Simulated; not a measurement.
**A computed series for WSe2: pressure series**

Take WSe₂ (space group P6_3/mmc, No. 194; layered, stacked along the Cartesian z axis) as the base.

```
CELL_PARAMETERS angstrom
      3.27904     0.00000     0.00000
     -1.63952     2.83973     0.00000
      0.00000     0.00000    12.78623
ATOMIC_POSITIONS crystal
  W  0.66667 0.33333 0.75000
  W  0.33333 0.66667 0.25000
  Se 0.66667 0.33333 0.38172
  Se 0.33333 0.66667 0.88172
  Se 0.33333 0.66667 0.61828
  Se 0.66667 0.33333 0.11828
```

Cell and atoms are relaxed at each pressure.

The values are results of PBE-D3(BJ), PAW, 420 eV (no SOC), not measurements.

```csv
change,band gap,width of the top valence band,c/a ratio,volume per atom
base,0.87 eV,1.52 eV,3.899,19.84 Å³
pressure −2 GPa,1.08 eV,1.39 eV,4.042,21.05 Å³
pressure −1 GPa,0.95 eV,1.47 eV,3.949,20.31 Å³
pressure 0.3 GPa,0.85 eV,1.54 eV,3.889,19.73 Å³
pressure 0.7 GPa,0.83 eV,1.55 eV,3.875,19.58 Å³
pressure 1.5 GPa,0.78 eV,1.56 eV,3.854,19.32 Å³
pressure 3 GPa,?,1.57 eV,?,?
pressure 5 GPa,0.63 eV,1.65 eV,3.800,18.47 Å³
pressure 7.5 GPa,0.54 eV,1.66 eV,3.780,18.00 Å³
pressure 10 GPa,0.47 eV,1.67 eV,3.767,17.61 Å³
```

Complete the table.


- pressure 3 GPa, band gap: 0.71 eV
- pressure 3 GPa, c/a ratio: 3.825
- pressure 3 GPa, volume per atom: 18.91 Å³

With W present, leaving out spin-orbit coupling can change the band edges. The band width is read from a finite set of k-points, so its uneven steps, such as the jump between 3 and 5 GPa, shouldn't be taken as an effect of pressure. Load acts through the strain it causes; cell and atoms are relaxed under it. No phonon test of stability was made. No other phases were tried under pressure.
